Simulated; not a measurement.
Starting structure for the (111) surface of MnP-type NiSi in its 1x1 cell (cut with top plane Ni + Si, bottom plane Ni + Si), outermost plane spacing 0.21 Å in the ideal cut (one of several cuts of this face), with 2 Si a cell over the bulk's ratio.

```yaml
crystal:
  lattice:
    - [6.17207, 0.00000, 0.00000]
    - [-1.83284, 6.28635, 0.00000]
    - [0.00000, 0.00000, 27.00000]
  atoms:
    - { symbol: Si, position: [0.47860, 0.25373, 0.29889] }
    - { symbol: Ni, position: [0.27125, 0.49886, 0.30679] }
    - { symbol: Si, position: [0.58665, 0.78224, 0.31211] }
    - { symbol: Si, position: [0.93896, 0.62026, 0.31449] }
    - { symbol: Ni, position: [0.25436, 0.90364, 0.31981] }
    - { symbol: Si, position: [0.04702, 0.14877, 0.32771] }
    - { symbol: Ni, position: [0.66501, 0.10275, 0.35498] }
    - { symbol: Ni, position: [0.62341, 0.50101, 0.36498] }
    - { symbol: Si, position: [0.24140, 0.45498, 0.39224] }
    - { symbol: Ni, position: [0.03406, 0.70011, 0.40014] }
    - { symbol: Si, position: [0.34946, 0.98349, 0.40546] }
    - { symbol: Si, position: [0.70177, 0.82152, 0.40784] }
    - { symbol: Ni, position: [0.01717, 0.10489, 0.41316] }
    - { symbol: Si, position: [0.80982, 0.35002, 0.42106] }
    - { symbol: Ni, position: [0.42781, 0.30400, 0.44833] }
    - { symbol: Ni, position: [0.38622, 0.70226, 0.45832] }
    - { symbol: Si, position: [0.00421, 0.65624, 0.48559] }
    - { symbol: Ni, position: [0.79686, 0.90137, 0.49349] }
    - { symbol: Si, position: [0.11226, 0.18474, 0.49881] }
    - { symbol: Si, position: [0.46457, 0.02277, 0.50119] }
    - { symbol: Ni, position: [0.77997, 0.30615, 0.50651] }
    - { symbol: Si, position: [0.57263, 0.55128, 0.51441] }
    - { symbol: Ni, position: [0.19062, 0.50525, 0.54168] }
    - { symbol: Ni, position: [0.14902, 0.90351, 0.55167] }
    - { symbol: Si, position: [0.76701, 0.85749, 0.57894] }
    - { symbol: Ni, position: [0.55967, 0.10262, 0.58684] }
    - { symbol: Si, position: [0.87507, 0.38600, 0.59216] }
    - { symbol: Si, position: [0.22738, 0.22402, 0.59454] }
    - { symbol: Ni, position: [0.54278, 0.50740, 0.59986] }
    - { symbol: Si, position: [0.33543, 0.75253, 0.60776] }
    - { symbol: Ni, position: [0.95342, 0.70650, 0.63502] }
    - { symbol: Ni, position: [0.91183, 0.10477, 0.64502] }
    - { symbol: Si, position: [0.52982, 0.05874, 0.67229] }
    - { symbol: Ni, position: [0.32248, 0.30387, 0.68019] }
    - { symbol: Si, position: [0.63787, 0.58725, 0.68551] }
    - { symbol: Si, position: [0.99019, 0.42527, 0.68789] }
    - { symbol: Ni, position: [0.30558, 0.70865, 0.69321] }
    - { symbol: Si, position: [0.09824, 0.95378, 0.70111] }
```

Method: PBE (plane waves to 420 eV, PAW).

Slab: 38 atoms, Ni18Si20, 10.9 Å thick at the start; k 7x6x1, smearing 0.1 eV, dipole-corrected; all atoms relaxed; symmetry of the start imposed; no spin (magnetic order not tried), no spin-orbit, no U.

Task: Which atoms move most when this structure relaxes, how far, and what energy is gained?

Result: the energy falls by 0.55 eV. Moves over a fifth of the largest (Å, atoms counted from 1):

```json
[
 {"atom": "Si1", "Δx": "-0.28", "Δy": "0.12", "Δz": "0.11"},
 {"atom": "Si38", "Δx": "0.28", "Δy": "-0.12", "Δz": "-0.11"},
 {"atom": "Ni2", "Δx": "-0.19", "Δy": "0.18", "Δz": "0.17"},
 {"atom": "Ni37", "Δx": "0.19", "Δy": "-0.18", "Δz": "-0.17"},
 {"atom": "Si4", "Δx": "-0.08", "Δy": "0.27", "Δz": "-0.05"},
 {"atom": "Si35", "Δx": "0.08", "Δy": "-0.27", "Δz": "0.05"},
 {"atom": "Si6", "Δx": "-0.13", "Δy": "0.08", "Δz": "-0.06"},
 {"atom": "Si33", "Δx": "0.13", "Δy": "-0.08", "Δz": "0.06"},
 {"atom": "Ni5", "Δx": "0.01", "Δy": "0.15", "Δz": "0.04"},
 {"atom": "Ni34", "Δx": "-0.01", "Δy": "-0.15", "Δz": "-0.04"},
 {"atom": "Ni7", "Δx": "-0.03", "Δy": "0.07", "Δz": "-0.05"},
 {"atom": "Ni32", "Δx": "0.03", "Δy": "-0.07", "Δz": "0.05"},
 {"atom": "Si12", "Δx": "-0.03", "Δy": "0.06", "Δz": "-0.02"},
 {"atom": "Si27", "Δx": "0.03", "Δy": "-0.06", "Δz": "0.02"}
]
```

Path of the relaxation:

| step | E − E_final (eV) | largest force component (eV/Å) |
|---|---|---|
| 1 | 0.549 | 0.714 |
| 2 | 0.292 | 0.534 |
| 3 | 0.032 | 0.166 |
| 5 | 0.002 | 0.026 |
| 6 | 0.000 | 0.013 |
